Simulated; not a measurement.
# SrTe, response to strain

Start from SrTe in the rock salt structure (space group Fm-3m, No. 225; a = 6.607 Å). Axes: x, y, z lie along the cube axes.

Strains are applied to the cell and any free atomic positions relax; under biaxial strain the out-of-plane vector relaxes too.

Computed with PBEsol, spin-orbit coupling left out.

Notes on the quantities. energy relative to the base: free energy F.

```json
[
 {"biaxial strain, plane normal [001], relaxed out of plane (%)": "0", "energy relative to the base (meV/atom)": "0.0"},
 {"biaxial strain, plane normal [001], relaxed out of plane (%)": "0.5", "energy relative to the base (meV/atom)": "0.5"},
 {"biaxial strain, plane normal [001], relaxed out of plane (%)": "1", "energy relative to the base (meV/atom)": "2.0"},
 {"biaxial strain, plane normal [001], relaxed out of plane (%)": "1.5", "energy relative to the base (meV/atom)": "?"},
 {"biaxial strain, plane normal [001], relaxed out of plane (%)": "2", "energy relative to the base (meV/atom)": "7.8"},
 {"biaxial strain, plane normal [001], relaxed out of plane (%)": "2.5", "energy relative to the base (meV/atom)": "12.0"},
 {"biaxial strain, plane normal [001], relaxed out of plane (%)": "3", "energy relative to the base (meV/atom)": "16.9"}
]
```

Question: Fit ΔE = Aε² + Bε³ (ε in %) to the rows shown and predict the withheld row.

Answer: Least squares on the printed values gives A = 2.10 and B = -0.073 meV/atom (largest residual 0.0 meV/atom); this predicts 4.5 meV/atom, and the run gives 4.5 meV/atom, in agreement.

Stability against distortions was not tested.
